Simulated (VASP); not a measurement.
# PbSe: energy against strain

PbSe (rock salt, Fm-3m, 28.371 Å³/atom and stress up to 0.09 GPa in the relaxed cell, cube axes along x, y and z) under a strain ε along a cube axis (axis z), the other axes held. PBEsol in VASP (plane waves, PAW), 480 eV, 10×10×10 Γ-centred mesh, Gaussian smearing 0.05 eV; ions are relaxed, or left where forces stay under 0.02 eV/Å, within the symmetry of each cell.

Here s stands for strain and y for E less E0.

| strain (%) | E less E0 (meV/atom) |
|---|---|
| -3.00 | ? |
| -1.50 | 3.33 |
| -1.00 | 1.53 |
| -0.50 | 0.43 |
| 0.00 | 0.00 |
| 0.50 | 0.18 |
| 1.00 | 0.94 |
| 1.50 | 2.25 |

Fit y of the 7 rows that show it with a parabola. Least squares gives y = -0.004 - 0.3336·s + 1.2414·s². Residuals (row less fit): 0.040, -0.041, -0.043, 0.004, 0.040, 0.036, -0.039; standard error 0.049 (degrees of freedom: 4). Twice the quadratic coefficient over the volume, 2 × 1.2414 meV × 10⁴ × 0.1602 / 28.371 Å³, is the elastic constant C11 = 140 ± 2 GPa (± standard error of the fit, which holds the terms cut off).

### Question
Estimate the missing y (s = -3.00); what did the run itself give?

### Answer
y = -0.004 - 0.3336 × (-3.0) + 1.2414 × (-3.0)² = 12.169 meV/atom. The calculation gives 13.35 meV/atom, 1.181 meV/atom above the prediction (8.8 % of the range of y in the table). The row lies outside the fitted rows, so this is an extrapolation. From the scatter of the fitted rows alone, a prediction at this place has a standard error of 0.188 meV/atom, so the miss is 6.3 times that.

A polynomial of degree 3 through the 12 other runs of the series gives 13.32 there, so most of the miss is curvature that the fit leaves out. This level leaves no gap over 0.05 eV at strain -3.00 %. Spin-orbit coupling is left out, which can shift these values for the heavy elements here. Rows are the converged runs of the series near zero and its far end; series whose fitted rows scatter by over a few per cent of the range, as at a crossing or softening among them, aren't shown in this form, nor equations of state whose B0' disagrees with the runs' pressures. Most that stay on the fit to the last digits aren't either.
